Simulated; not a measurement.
Cost and result by functional for the adsorption energy of H2O on monolayer 1H MoS2, one in a 3x3 cell, started at the site 'over Mo at depth 1.6 Å', in the program (plane waves, PAW). Single points on the PBE structure, on one kind of machine; costs are rough ratios of the slab run's core time (references not counted) to the cheapest single point. r2SCAN's cost holds its higher cutoff (500 against 420 eV). Differences are taken against HSE06 for comparison alone: no measured value is at hand, so the table doesn't rank accuracy.

Host crystal: monolayer 1H MoS2, with a band gap (PBE, scalar-relativistic without spin-orbit coupling).

Model: 30-atom slab, 2x2x1 mesh, Fermi-Dirac 0.01 eV, dipole correction, 1 atoms held, the rest relaxed; no symmetry held; no spin, no spin-orbit, no U, no dispersion correction. At the end no host atom lies within bonding distance. In PBE it is, or lies within 0.03 eV of, the lowest of the starts that converged. These notes are the PBE run's. Adsorption energies are against H2O(g). A negative adsorption energy means that the adsorbate is more stable on the surface than in its reference.

```json
[
 {"functional": "RPBE", "relative cost": "1", "adsorption energy (eV)": "0.01", "less HSE06 (eV)": "0.03"},
 {"functional": "r2SCAN", "relative cost": "3", "adsorption energy (eV)": "-0.07", "less HSE06 (eV)": "-0.04"},
 {"functional": "HSE06", "relative cost": "40", "adsorption energy (eV)": "-0.03", "less HSE06 (eV)": "0.00"},
 {"functional": "PBE (the relaxed run's value)", "relative cost": "–", "adsorption energy (eV)": "-0.04", "less HSE06 (eV)": "-0.01"}
]
```

The values span 0.07 eV, while the single points' costs differ by a factor of roughly 40. Differences are of unrounded values.

The program is a first-principles code.
